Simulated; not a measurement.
Seebeck coefficient (μV/K, mean over directions) of n-type BeSe (F-43m) against carrier density, PBEsol, rigid bands. Computed gap 2.47 eV; densities at which minority carriers matter at this gap, or further valleys turn the trend, are left out. Conductivity mass 0.35 mₑ (harmonic mean over directions), N_c = 1.9e19 cm⁻³ at 300 K.

| electron density | 300 K | 500 K |
|---|---|---|
| 1e16 cm⁻³ | -862 | -929 |
| 1e17 cm⁻³ | -664 | -731 |
| 1e18 cm⁻³ | [?] | -533 |
| 3e18 cm⁻³ | -372 | -438 |
| 1e19 cm⁻³ | -271 | [?] |
| 3e19 cm⁻³ | -185 | -245 |
| 1e20 cm⁻³ | -104 | -154 |
| 3e20 cm⁻³ | [?] | -88 |
| 1e21 cm⁻³ | -26 | -43 |

Q: Fill in the missing entries.

A: 
- 1e18 cm⁻³, 300 K: -466
- 1e19 cm⁻³, 500 K: -336
- 3e20 cm⁻³, 300 K: -55

Rigid bands with a gap fixed in temperature, one relaxation time for all states, no polarons or phonon drag, and whether or not such doping can be reached. Spin-orbit coupling is left out.
